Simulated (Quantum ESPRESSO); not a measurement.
A self-consistent single point of ZrO2 (P4_2/nmc, 6 atoms in the cell) with Quantum ESPRESSO.

Level of theory: PBE+U, GBRV 1.5 ultrasoft (PBE) pseudopotentials (plane waves; Quantum ESPRESSO 7.5).

```yaml
crystal:
  lattice:
    - [3.55625, 0.00000, 0.00000]
    - [0.00000, 3.55625, 0.00000]
    - [0.00000, 0.00000, 5.16141]
  atoms:
    - { symbol: Zr, position: [0.00000, 0.00000, 0.00000] }
    - { symbol: Zr, position: [0.50000, 0.50000, 0.50000] }
    - { symbol: O, position: [0.00000, 0.50000, 0.30177] }
    - { symbol: O, position: [0.00000, 0.50000, 0.80177] }
    - { symbol: O, position: [0.50000, 0.00000, 0.19823] }
    - { symbol: O, position: [0.50000, 0.00000, 0.69823] }
```

Reference input (self-consistent single point, DFT, PBE, plane waves, GBRV 1.5 ultrasoft (PBE) pseudopotentials): ecutwfc = 40 Ry; ecutrho = 320 Ry; occupations = smearing; smearing = fd; degauss = 0.000734986 Ry; potentials = {Zr: zr_pbe_v1.uspp.F.UPF, O: o_pbe_v1.2.uspp.F.UPF}; K_POINTS = automatic 9 9 7 0 0 0; conv_thr = 1e-09 Ry; mixing_beta = 0.7. This run's input differs from it in these lines:

```diff
@@ -38,2 +38,4 @@
    0.00000000     0.00000000     9.75365699
+HUBBARD {ortho-atomic}
+U Zr-4d 5
```

Log, with long lists cut:

```
     Self-consistent Calculation

     iteration #  1     ecut=    40.00 Ry     beta= 0.70

     =================== HUBBARD OCCUPATIONS ===================
     ------------------------ ATOM    1 ------------------------
     Tr[ns(  1)] =   1.19196
     eigenvalues:
       0.068  0.073  0.147  0.147  0.161
     ------------------------ ATOM    2 ------------------------
     Tr[ns(  2)] =   1.19196
     eigenvalues:
       0.068  0.073  0.147  0.147  0.161

     Number of occupied Hubbard levels =    2.3839

     negative rho (up, down):  1.262E-01 0.000E+00

     total energy              =    -326.55038793 Ry
   [... lines left out ...]
     estimated scf accuracy    <       4.12816905 Ry

     iteration #  3     ecut=    40.00 Ry     beta= 0.70

     negative rho (up, down):  1.289E-01 0.000E+00

     total energy              =    -327.79970705 Ry
     estimated scf accuracy    <       0.01932862 Ry

   [... 7 blocks of this kind left out ...]

     iteration # 11     ecut=    40.00 Ry     beta= 0.70

     negative rho (up, down):  1.311E-01 0.000E+00

     total energy              =    -327.81526523 Ry
     estimated scf accuracy    <       0.00000025 Ry

     iteration # 12     ecut=    40.00 Ry     beta= 0.70

     negative rho (up, down):  1.311E-01 0.000E+00
     End of self-consistent calculation

     =================== HUBBARD OCCUPATIONS ===================
     ------------------------ ATOM    1 ------------------------
     Tr[ns(  1)] =   1.96110
     eigenvalues:
       0.120  0.130  0.237  0.237  0.256
     ------------------------ ATOM    2 ------------------------
     Tr[ns(  2)] =   1.96110
     eigenvalues:
       0.120  0.130  0.237  0.237  0.256

     Number of occupied Hubbard levels =    3.9222

     the Fermi energy is    13.6061 ev

!    total energy              =    -327.81526528 Ry
     estimated scf accuracy    <          9.1E-10 Ry
     smearing contrib. (-TS)   =       0.00000000 Ry
     internal energy E=F+TS    =    -327.81526528 Ry

     Hubbard energy            =       0.56672611 Ry

     convergence has been achieved in  12 iterations

   [... lines left out ...]
     Total force =     0.044270     Total SCF correction =     0.000018
   [... lines left out ...]

     negative rho (up, down):  1.311E-01 0.000E+00
          total   stress  (Ry/bohr**3)                   (kbar)     P=      204.60
   0.00146716   0.00000000   0.00000000          215.83        0.00        0.00
   0.00000000   0.00146716   0.00000000            0.00      215.83        0.00
   0.00000000   0.00000000   0.00123831            0.00        0.00      182.16

   JOB DONE.
```

The run converged in 12 iterations. Against the reference run the pressure goes from 13.54 to 20.46 GPa, the largest force goes from 0.193 to 0.569 eV/Å and the gap on the mesh goes from 4.174 to 5.333 eV.

The starting cell comes from a database of computed structures (which also holds hypothetical and non-ambient phases and stackings), without a prior relaxation at this level. Its lattice was rescaled by a random factor within 2.5 % of one. Spin polarisation is off. The U value is a test value; Zr is formally d0 here, so U acts on a nominally empty shell. With a pressure of about 20 GPa the cell is away from its equilibrium volume at this level.

Cost on one core of a shared machine: roughly 3 min.
